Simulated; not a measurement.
The reference is PbTiO3 in the cubic perovskite structure (space group Pm-3m, No. 221; a = 3.936 Å).

One thing is altered: an isotropic linear strain of −0.68 %, atoms relaxed at fixed cell.

All numbers come from Kohn–Sham DFT with the r2SCAN functional, run with PAW and 500 eV plane waves, no spin-orbit coupling, earlier PAW set.

Base, band edges from the VBM (valence, conduction): M -0.43, 3.61; R -0.48, 3.96; X 0.00, 1.93; Γ -1.10, 1.93 eV.

### Question
Give the band edges at the high-symmetry points of the new zone, measured from its valence-band maximum.

### Answer
```tsv
point	valence edge (eV)	conduction edge (eV)
Γ	-1.18	1.90
X	0.00	1.91
M	-0.51	3.64
R	-0.56	4.00
```

The gap is 1.90 eV, direct at X.

With Pb present, leaving out spin-orbit coupling can change the band edges. Whether these cells are dynamically stable was not tested. All final runs are without spin polarisation. Many cubic perovskites are stable only at high temperature; tilts and polar distortions were not tested. This is not the structure that PbTiO3 has at room temperature and ambient pressure.
